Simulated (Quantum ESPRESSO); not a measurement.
Output of a Quantum ESPRESSO run (abridged):

```
     file Nb.pbe-spn-kjpaw_psl.0.3.0.UPF: wavefunction(s)  4S 4P renormalized
     G-vector sticks info
     --------------------
     sticks:   dense  smooth     PW     G-vecs:    dense   smooth      PW
     Sum         887     449    139                16487     5895    1061

     bravais-lattice index     =            3
     lattice parameter (alat)  =       6.2673  a.u.
     unit-cell volume          =     123.0854 (a.u.)^3
     number of atoms/cell      =            1
     number of atomic types    =            1
     number of electrons       =        13.00
     number of Kohn-Sham states=           11
     kinetic-energy cutoff     =      50.0000  Ry
     charge density cutoff     =     400.0000  Ry
     scf convergence threshold =      1.0E-10
     mixing beta               =       0.7000
     number of iterations used =            8  plain     mixing
     Exchange-correlation= SLA  PW   PBX  PBC
                           (   1   4   3   4   0   0   0)

     crystal axes: (cart. coord. in units of alat)
               a(1) = (   0.500000   0.500000   0.500000 )
               a(2) = (  -0.500000   0.500000   0.500000 )
               a(3) = (  -0.500000  -0.500000   0.500000 )

     reciprocal axes: (cart. coord. in units 2 pi/alat)
               b(1) = (  1.000000  0.000000  1.000000 )
               b(2) = ( -1.000000  1.000000  0.000000 )
               b(3) = (  0.000000 -1.000000  1.000000 )

     ./Nb.pbe-spn-kjpaw_psl.0.3.0.UPF
     Pseudo is Projector augmented-wave + core cor, Zval = 13.0
     Shape of augmentation charge: PSQ
     Using radial grid of 1227 points,  6 beta functions with:
     Q(r) pseudized with 0 coefficients

     atomic species   valence    mass     pseudopotential
     Nb               13.00    92.90640     Nb( 1.00)

     48 Sym. Ops., with inversion, found

     point group O_h (m-3m)
     there are 10 classes
   Cartesian axes

     site n.     atom                  positions (alat units)
         1        Nb     tau(   1) = (   0.0000000   0.0000000   0.0000000  )

   Crystallographic axes

     site n.     atom                  positions (cryst. coord.)
         1        Nb     tau(   1) = (  0.0000000  0.0000000  0.0000000  )

     number of k points=    29  Fermi-Dirac smearing, width (Ry)=  0.0073
                       cart. coord. in units 2pi/alat
        k(    1) = (   0.0000000   0.0000000   0.0000000), wk =   0.0039062
        k(    2) = (   0.0000000  -0.1250000   0.1250000), wk =   0.0468750
        k(    3) = (   0.0000000  -0.2500000   0.2500000), wk =   0.0468750
   [... 26 lines left out ...]

     Dense  grid:    16487 G-vectors     FFT dimensions: (  36,  36,  36)

     Smooth grid:     5895 G-vectors     FFT dimensions: (  25,  25,  25)

     Initial potential from superposition of free atoms

     starting charge      12.9979, renormalised to      13.0000

     Self-consistent Calculation

     iteration #  1     ecut=    50.00 Ry     beta= 0.70
     Davidson diagonalization with overlap

---- Real-time Memory Report at c_bands before calling an iterative solver
            92 MiB given to the printing process from OS
            22 MiB allocation reported by mallinfo(arena+hblkhd)
------------------
     ethr =  1.00E-02,  avg # of iterations =  3.5

     Threshold (ethr) on eigenvalues was too large:
     Diagonalizing with lowered threshold

     Davidson diagonalization with overlap

---- Real-time Memory Report at c_bands before calling an iterative solver
            99 MiB given to the printing process from OS
            26 MiB allocation reported by mallinfo(arena+hblkhd)
------------------
     ethr =  6.68E-04,  avg # of iterations =  1.0

     total energy              =    -334.24953814 Ry
     estimated scf accuracy    <       0.08985830 Ry

     iteration #  2     ecut=    50.00 Ry     beta= 0.70
     Davidson diagonalization with overlap

---- Real-time Memory Report at c_bands before calling an iterative solver
            99 MiB given to the printing process from OS
            27 MiB allocation reported by mallinfo(arena+hblkhd)
------------------
     ethr =  6.91E-04,  avg # of iterations =  2.0

     total energy              =    -334.26960379 Ry
     estimated scf accuracy    <       0.00539377 Ry

     iteration #  3     ecut=    50.00 Ry     beta= 0.70
     Davidson diagonalization with overlap

---- Real-time Memory Report at c_bands before calling an iterative solver
           100 MiB given to the printing process from OS
            27 MiB allocation reported by mallinfo(arena+hblkhd)
------------------
     ethr =  4.15E-05,  avg # of iterations =  2.2

     total energy              =    -334.27071165 Ry
     estimated scf accuracy    <       0.00019796 Ry

   [... 4 blocks of this kind left out ...]

     iteration #  8     ecut=    50.00 Ry     beta= 0.70
     Davidson diagonalization with overlap

---- Real-time Memory Report at c_bands before calling an iterative solver
           102 MiB given to the printing process from OS
            28 MiB allocation reported by mallinfo(arena+hblkhd)
------------------
     ethr =  2.82E-11,  avg # of iterations =  2.8

     total energy              =    -334.27072921 Ry
     estimated scf accuracy    <          1.5E-09 Ry

     iteration #  9     ecut=    50.00 Ry     beta= 0.70
     Davidson diagonalization with overlap

---- Real-time Memory Report at c_bands before calling an iterative solver
           102 MiB given to the printing process from OS
            28 MiB allocation reported by mallinfo(arena+hblkhd)
------------------
     ethr =  1.16E-11,  avg # of iterations =  2.3

     End of self-consistent calculation

          k = 0.0000 0.0000 0.0000 (   683 PWs)   bands (ev):

   -36.6945 -12.0308 -12.0308 -12.0308  11.8008  18.0545  18.0545  18.0545
    20.9236  20.9236  32.0319

     occupation numbers
     1.0000   1.0000   1.0000   1.0000   1.0000   0.0142   0.0142   0.0142
     0.0000   0.0000   0.0000

          k = 0.0000-0.1250 0.1250 (   712 PWs)   bands (ev):

   -36.6609 -12.2349 -12.0934 -12.0326  12.4095  17.6923  17.9303  18.6562
    20.4829  20.9362  32.4512

     occupation numbers
     1.0000   1.0000   1.0000   1.0000   1.0000   0.3500   0.0475   0.0000
     0.0000   0.0000   0.0000

   [... 27 blocks of this kind left out ...]

     the Fermi energy is    17.6304 ev

!    total energy              =    -334.27072921 Ry
     estimated scf accuracy    <          3.0E-11 Ry
     smearing contrib. (-TS)   =      -0.00320613 Ry
     internal energy E=F+TS    =    -334.26752307 Ry

     The total energy is F=E-TS. E is the sum of the following terms:
     one-electron contribution =     -13.85787483 Ry
     hartree contribution      =      15.13450875 Ry
     xc contribution           =     -28.92101754 Ry
     ewald contribution        =     -98.13360466 Ry
     one-center paw contrib.   =    -208.48953480 Ry
      -> PAW hartree energy AE =      69.26090335 Ry
      -> PAW hartree energy PS =     -68.88903207 Ry
      -> PAW xc energy AE      =    -235.95152348 Ry
      -> PAW xc energy PS      =      27.09011740 Ry
      -> total E_H with PAW    =      15.50638004 Ry
      -> total E_XC with PAW   =    -237.78242362 Ry

     convergence has been achieved in   9 iterations

     Forces acting on atoms (cartesian axes, Ry/au):

     atom    1 type  1   force =     0.00000000    0.00000000    0.00000000

     Total force =     0.000000     Total SCF correction =     0.000000

          total   stress  (Ry/bohr**3)                   (kbar)     P=       -8.18
  -0.00005562   0.00000000  -0.00000000           -8.18        0.00       -0.00
   0.00000000  -0.00005562   0.00000000            0.00       -8.18        0.00
  -0.00000000   0.00000000  -0.00005562           -0.00        0.00       -8.18

   JOB DONE.
```

**Question.** Reconstruct the input of this run.

**Answer.** Other spellings and defaults could give the same log, and not every line can be read from it. The input that was run (DFT, PBE, plane waves, SSSP 1.1.2 efficiency (PBE) pseudopotentials):

```fortran
&CONTROL
   calculation = 'scf'
   prefix = 'pwscf'
   outdir = './tmp'
   pseudo_dir = './'
   verbosity = 'high'
   tprnfor = .true.
   tstress = .true.
/
&SYSTEM
   ibrav = 3
   celldm(1) = 6.26727669
   nat = 1
   ntyp = 1
   ecutwfc = 50
   ecutrho = 400
   occupations = 'smearing'
   smearing = 'fermi-dirac'
   degauss = 0.0073499
/
&ELECTRONS
   conv_thr = 1.0d-10
   mixing_beta = 0.7
/
ATOMIC_SPECIES
Nb    92.9064  Nb.pbe-spn-kjpaw_psl.0.3.0.UPF
ATOMIC_POSITIONS {angstrom}
Nb    0.00000000    0.00000000    0.00000000
K_POINTS {automatic}
8 8 8  0 0 0
```

The starting cell has typed, rounded lattice constants, without a prior relaxation at this level. Its lattice was rescaled by up to half a per cent. Spin polarisation is off.
